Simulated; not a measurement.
A structure of TiSe2 on PtS2 (PtS2 octahedral (1T); TiSe2 octahedral (1T); facing atoms over hollows or bridges; layers strained to one cell) off equilibrium:

```yaml
crystal:
  lattice:
    - [3.54132, 0.00000, 0.00000]
    - [-1.77066, 3.06688, 0.00000]
    - [0.00000, 0.00000, 26.66000]
  atoms:
    - { symbol: S, position: [0.66667, 0.33333, 0.33758] }
    - { symbol: Pt, position: [0.00000, 0.00000, 0.38372] }
    - { symbol: S, position: [0.33333, 0.66667, 0.42986] }
    - { symbol: Se, position: [0.66667, 0.33333, 0.54614] }
    - { symbol: Ti, position: [0.33333, 0.66667, 0.60428] }
    - { symbol: Se, position: [0.00000, 0.00000, 0.66242] }
```

All values below come from PBE+D3(BJ) (plane waves to 420 eV, PAW). Scalar-relativistic, without spin–orbit coupling; the runs are not spin-polarised. Its k-point mesh 15×15×1, Fermi–Dirac width 0.05 eV. A dipole correction is on.

### Question
What forces act on the atoms (eV/Å, in the order given)?

### Answer
```csv
atom,Fx,Fy,Fz
S1,0.000,0.000,-0.160
Pt2,0.000,0.000,0.106
S3,0.000,0.000,0.154
Se4,0.000,0.000,0.067
Ti5,0.000,0.000,-0.065
Se6,0.000,0.000,-0.102
```
